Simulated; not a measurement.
End structure of H on the 1x1 (0001) surface of hexagonal WC (cut with top plane W), one in a 2x1 cell, started at the site 'bridge W-W (span 2.9 Å)':

```yaml
crystal:
  lattice:
    - [5.84411, 0.00000, 0.00000]
    - [-1.46103, 2.53057, 0.00000]
    - [0.00000, 0.00000, 28.00000]
  atoms:
    - { symbol: W, position: [0.00000, 0.00000, 0.34912] }
    - { symbol: W, position: [0.50000, 0.00000, 0.34912] }
    - { symbol: C, position: [0.33333, 0.33333, 0.39763] }
    - { symbol: C, position: [0.83333, 0.33333, 0.39763] }
    - { symbol: W, position: [0.00000, 0.00000, 0.44911] }
    - { symbol: W, position: [0.50000, 0.00000, 0.44911] }
    - { symbol: C, position: [0.33364, 0.33364, 0.50012] }
    - { symbol: C, position: [0.83345, 0.33345, 0.50013] }
    - { symbol: W, position: [0.00040, 0.00040, 0.55091] }
    - { symbol: W, position: [0.50064, 0.00064, 0.55086] }
    - { symbol: C, position: [0.33301, 0.33301, 0.60179] }
    - { symbol: C, position: [0.83510, 0.33510, 0.60280] }
    - { symbol: W, position: [0.00715, 0.00715, 0.65079] }
    - { symbol: W, position: [0.49542, 0.99542, 0.65122] }
    - { symbol: H, position: [0.66779, 0.66779, 0.68697] }
```

Set-up: 15 atoms, 8.4 Å thick at the start under the adsorbate (thin: gaps and levels are the slab's own); mesh 6x12x1; 0.1 eV smearing; dipole correction on; 6 atoms held, the rest relaxed; symmetry of the start imposed; no spin, no spin-orbit, no U, no dispersion correction. At the end it is bonded to 3 W. In PBE it is, or lies within 0.03 eV of, the lowest of the starts that converged.

A negative adsorption energy means that the adsorbate is more stable on the surface than in its reference.

**Question.** Estimate the change of the work function that the program with PBE returns for this input.

**Answer.** -0.56 eV

**Question.** What work function of the top face does PBE give?

**Answer.** 4.34 eV

**Question.** Predict the adsorption energy against ½ H2(g) from PBE.

**Answer.** -0.77 eV

**Question.** What is the computed change of the step from the bottom to the top vacuum level, against the clean slab (PBE)?

**Answer.** -0.55 eV
